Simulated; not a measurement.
Surface energy of the (10-13) surface of hcp Hf in its 1x1 cell, outermost plane spacing 0.24 Å in the ideal cut, worked from total energies, which count from the potentials' own zero.

Method: PBEsol, at the PBE geometry (plane waves to 420 eV, PAW).

Set-up: 16 atoms, 10.3 Å thick at the start (thin: gaps and levels are the slab's own); mesh 12x4x1; 0.1 eV smearing; dipole correction on; single point; on the structure that PBE left under its start's symmetry; no spin, no spin-orbit, no U.

| quantity | value |
|---|---|
| slab, Hf16 | -249560.1040 eV |
| bulk cell, Hf2, on the slab's in-plane mesh | -31196.0225 eV |
| area of one face | 31.238 Å² |

**Question.** What surface energy follows, as the mean over the slab's two faces?

**Answer.** the slab holds N = 8 bulk cells, so E(slab) − N·E(bulk) = 8.076 eV. Divided by 2A = 62.48 Å² this is 129.3 meV/Å², and with 1 eV/Å² = 16.02 J/m², γ = 2.07 J/m².
